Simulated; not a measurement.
# GaN, response to strain

Take GaN in the zinc blende structure (space group F-43m, No. 216) as the base.

```
GaN
1.0
    0.00000     2.24904     2.24904
    2.24904     0.00000     2.24904
    2.24904     2.24904     0.00000
N Ga
1 1
Direct
  0.75000   0.75000   0.75000
  0.00000   0.00000   0.00000
```

Strains are applied to the cell and any free atomic positions relax.

All numbers come from Kohn–Sham DFT with the PBEsol functional, run with PAW and 420 eV plane waves, without spin-orbit coupling.

```
isotropic strain (%)  band gap (eV)
--------------------  -------------
-0.79                          1.85
-0.61                             ?
0                              1.70
1.46                           1.43
```

Q: Fit E_g = E₀ + Dε (ε in %) to the rows shown and predict the withheld row.

A: Least squares on the printed values gives E₀ = 1.70 eV, D = -186 meV per % of strain (largest residual 0.00 eV); this predicts 1.82 eV, and the run gives 1.82 eV, in agreement.

No phonon test of stability was made. This is not the structure that GaN has at room temperature and ambient pressure.
